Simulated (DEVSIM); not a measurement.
Simulated with DEVSIM: 1D drift-diffusion, Boltzmann statistics, complete ionisation; no tunnelling, impact ionisation, image-force lowering or self-heating.

Structure: abrupt InP n-p junction, at 300 K.

| layer (left to right) | material | thickness (μm) | Nd (cm⁻³) | Na (cm⁻³) | τn (s) | τp (s) |
|---|---|---|---|---|---|---|
| 1 | InP | 65.0 | 2.7e16 | - | 7.2e-9 | 7.2e-9 |
| 2 | InP | 93.0 | - | 1.9e14 | 7.2e-9 | 7.2e-9 |

Left contact: ohmic. Right contact: ohmic. Voltage is applied to the left contact. Recombination: SRH at mid-gap. Mobility is μmin + (μ − μmin)/(1 + (N/Nref)^α).

This is a model device: material constants are rounded textbook-type values typed into the input, and sizes, dopings and lifetimes were drawn at random. Values at 300 K. The table also holds parameters that only a changed run uses.

| parameter | InP |
|---|---|
| gap (eV) | 1.344 |
| affinity (eV) | 4.38 |
| permittivity | 12.5 |
| Nc (cm⁻³) | 5.7e17 |
| Nv (cm⁻³) | 1.1e19 |
| μn (cm²/Vs) | 5200 |
| μp (cm²/Vs) | 170 |
| μn,min | 400 |
| μp,min | 10 |
| Nref,n | 3e17 |
| Nref,p | 4.9e17 |
| αn | 0.47 |
| αp | 0.62 |
| Cn (cm⁶/s) | 9e-31 |
| Cp (cm⁶/s) | 9e-31 |

One input was changed, with this effect: largest field in the device at zero bias 10000 → 9200 V/cm; potential step across the device at zero bias 0.982 → 0.951 V.

Question: Which change was it?
A. minority lifetime in layer 2 7.2e-09 → 2.2e-08 s
B. doping Nd of layer 1 2.7e+16 → 8.1e+15 cm^-3
C. Auger recombination switched on
D. thickness of layer 2 93 → 56 μm
E. constant mobility in place of the doping-dependent one
F. doping Na of layer 2 1.9e+14 → 5.7e+13 cm^-3

Answer: F, doping Na of layer 2 1.9e+14 → 5.7e+13 cm^-3
